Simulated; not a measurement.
ZnTe (F-43m), PBEsol with spin-orbit coupling, rigid bands: Condition of this run: hydrostatic pressure 5 GPa (the target of the relaxation). band gap 1.36 eV, N_c = 8.15e17 cm⁻³ and N_v = 1.29e19 cm⁻³ at 300 K, conductivity masses of 0.106 mₑ (electrons) and 0.401 mₑ (holes). Take k_BT = 0.02585 eV.

**Question.** What built-in voltage has an abrupt junction with N_A = 1e17 and N_D = 1e17 cm⁻³, all dopants ionised?

**Answer.** V_bi = E_g/e − (k_BT/e) ln(N_c N_v/(N_A N_D)) = 1.36 − 0.02585 × 6.96 = 1.18 V. It follows the computed gap one for one.

**Question.** Find the intrinsic carrier density and the intrinsic Fermi level.

**Answer.** n_i = √(N_c N_v) exp(−E_g/2k_BT) = 3.24e18 × exp(−26.30) = 1.2e7 cm⁻³. The level lies (k_BT/2) ln(N_v/N_c) = 36 meV from mid-gap (positive towards the conduction band). Each 0.1 eV added to the gap lowers n_i by a factor of 6.9.

**Question.** What thermal injection velocity √(2k_BT/πm) limits a ballistic channel?

**Answer.** 1.65e7 cm/s for electrons and 8.50e6 cm/s for holes, a ratio of √(m_h/m_e) = 1.94, for dilute carriers.

Rigid, parabolic bands with the computed gap; masses take one relaxation time for all states.
